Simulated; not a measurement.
Structure of amorphous carbon (C72) (periodic cell):

```xyz
72
Lattice="8.7367 0.0000 0.0000 0.0000 8.7367 0.0000 0.0000 0.0000 8.7367" Properties=species:S:1:pos:R:3 pbc="T T T"
C      3.3496     5.2594     4.8277
C      2.6628     0.8068     4.6491
C      3.5996     1.9741     0.7177
C      1.3301     4.3249     0.3781
C      0.5145     8.5637     3.7451
C      7.6571     7.1520     0.1425
C      6.8786     8.3109     6.7891
C      7.2660     8.7294     5.4580
C      7.0179     3.4829     7.0605
C      6.3537     0.7573     4.6312
C      8.6860     8.5974     5.0411
C      1.2811     1.2200     0.2986
C      6.4432     6.3758     0.3520
C      4.0698     1.8829     3.0277
C      7.7430     0.8630     2.3953
C      8.6011     7.0514     1.2539
C      4.6579     7.9773     8.2838
C      0.8565     5.1869     4.1445
C      5.5835     3.7518     7.5053
C      4.0787     6.4644     2.9372
C      0.7888     4.0030     6.4960
C      4.6164     2.9320     0.9815
C      1.1909     5.1849     1.3842
C      6.3519     2.6376     2.7620
C      8.6866     8.4587     2.2992
C      1.2140     0.1019     1.3906
C      4.6524     0.6601     6.4731
C      2.2217     0.5671     2.3119
C      8.4045     5.4594     3.2643
C      8.4300     3.6738     7.4085
C      7.9397     7.8286     7.7033
C      1.8374     0.3433     3.6220
C      5.4801     8.5358     7.2158
C      2.2217     0.5022     5.9261
C      2.7522     1.2302     8.4373
C      5.1025     4.1489     0.1410
C      1.3320     7.4010     0.8450
C      6.8688     3.5726     5.6843
C      4.5517     5.7048     4.0433
C      2.1296     6.2826     1.5511
C      4.4337     6.6361     1.5636
C      3.7063     4.8779     0.0820
C      2.6445     6.3855     2.9441
C      0.0744     3.6169     0.0806
C      0.3106     2.1617     0.5310
C      3.1357     8.4205     8.1256
C      2.1680     5.6694     4.0381
C      7.3727     3.1133     1.8919
C      5.0295     2.7122     2.3859
C      4.7480     4.0669     6.3667
C      8.1002     1.9813     1.5762
C      3.3792     4.5125     6.0242
C      2.4846     4.2773     8.2562
C      3.4121     5.9330     0.8852
C      7.6730     4.3276     1.0534
C      3.2215     1.4394     2.0133
C      5.2354     7.1529     0.4966
C      6.3797     5.0101     0.5837
C      1.7414     7.6931     8.1832
C      5.6334     4.0850     5.2779
C      6.7815     1.2962     3.3389
C      8.5665     5.5520     1.8009
C      0.6579     8.0963     7.3812
C      2.2155     4.1983     6.9026
C      3.9404     1.3922     4.3196
C      5.0369     1.0753     5.1892
C      0.4027     4.3288     5.1825
C      5.7740     5.0197     4.2212
C      3.2033     0.6831     7.0024
C      7.8022     4.1457     4.9042
C      7.2348     5.0093     3.9025
C      0.9397     8.6922     6.1032
```

Computed with PBE-D3(BJ), scalar-relativistic without spin-orbit coupling (plane waves to 420 eV, PAW).

Preparation: random packing, a CHGNet melt and quench, and a DFT relaxation. The hot cell started wider than the set density and was brought back towards it in steps. It is the lowest in DFT energy of 2 quenches. It is a model cell: composition and starting density were chosen by hand, and all elements were melted together. The geometry includes D3(BJ) dispersion. A short ab initio anneal came between quench and relaxation. Its density started from a set value of 2.27 and ended at 2.15 g/cm³. Cooling (nominally 410 K/ps over its main leg) ran many orders faster than in experiment, which tends to leave more defects and strain. A cell of this size samples the disorder only roughly. The volume was free in the relaxation, at fixed shape. Stress components on the final sampling reach 7.1 GPa. On a 2×2×2 Γ-centred mesh force components of up to 0.47 eV/Å stay, since the relaxation ran on one k-point at (1/4, 1/4, 1/4).

Bonds are counted up to C-C 1.82 Å.

Question: Give the coordination numbers, mean bond lengths and angles.

Answer: 
- Mean coordination of C: 3.17 (60 with 3, 12 with 4)
- Mean C-C bond: 1.466 Å (spread 0.075 Å, 114 counted)
- Bond angle at C: mean 116.0°, spread 12.4°

Question: Which atoms depart from the most common coordination of their element?

Answer: C16 has 4 (C6 1.46 Å, C37 1.56 Å, C62 1.60 Å, C25 1.76 Å); C25 has 4 (C15 1.48 Å, C5 1.56 Å, C26 1.60 Å, C16 1.76 Å); C26 has 4 (C28 1.44 Å, C37 1.54 Å, C12 1.56 Å, C25 1.60 Å); C35 has 4 (C3 1.52 Å, C12 1.59 Å, C69 1.60 Å, C46 1.62 Å); C36 has 4 (C19 1.51 Å, C22 1.56 Å, C42 1.58 Å, C58 1.60 Å); C37 has 4 (C59 1.49 Å, C26 1.54 Å, C40 1.54 Å, C16 1.56 Å); C40 has 4 (C23 1.45 Å, C54 1.49 Å, C43 1.49 Å, C37 1.54 Å); C44 has 4 (C30 1.46 Å, C4 1.47 Å, C45 1.54 Å, C55 1.66 Å); C46 has 4 (C69 1.50 Å, C59 1.57 Å, C17 1.59 Å, C35 1.62 Å); C55 has 4 (C48 1.51 Å, C58 1.54 Å, C44 1.66 Å, C62 1.69 Å); C62 has 4 (C23 1.47 Å, C29 1.48 Å, C16 1.60 Å, C55 1.69 Å); C69 has 4 (C34 1.47 Å, C46 1.50 Å, C27 1.54 Å, C35 1.60 Å).
